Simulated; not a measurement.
Results of G0W0@PBEsol (plane waves, hard PAW, contour deformation, complete-basis limit) for LiH (model structure, started from the NiAs type, P6₃/mmc, No. 194, 4 atoms in the cell).

Numerical settings: largest k mesh 15×15×6 (not extrapolated in the mesh).

Cell (relaxed with PBEsol):

```cif
data_H2Li2
_chemical_formula_sum 'Li2 H2'
_space_group_name_H-M_alt 'P 1'
_space_group_IT_number 1
_cell_length_a 2.75958
_cell_length_b 2.75958
_cell_length_c 4.85863
_cell_angle_alpha 90.000
_cell_angle_beta 90.000
_cell_angle_gamma 120.000
loop_
_space_group_symop_operation_xyz
  'x, y, z'
loop_
_atom_site_label
_atom_site_type_symbol
_atom_site_fract_x
_atom_site_fract_y
_atom_site_fract_z
_atom_site_occupancy
Li1 Li 0.00000 0.00000 0.00000 1
Li2 Li 0.00000 0.00000 0.50000 1
H1 H 0.33333 0.66667 0.25000 1
H2 H 0.66667 0.33333 0.75000 1
```

Question: What does this level give for the band gap?

Answer: 
- band gap = 6.28 eV (indirect)

Note: the correction to the complete basis was taken at k points off the band edges; the relaxation could raise the start's symmetry but not lower it, so the cell can be a saddle point; the gap holds a correction of +0.17 eV to the complete basis, taken at k points off the band edges; the gap is lowered by 0.09 eV for band edges off the mesh, as the parent functional finds them.

The computed numbers hold no vibrational or temperature effects.

A model structure was made by putting elements into a prototype or built by hand; it is no filed structure, need not be a known phase, and can be a saddle point held by its symmetry.
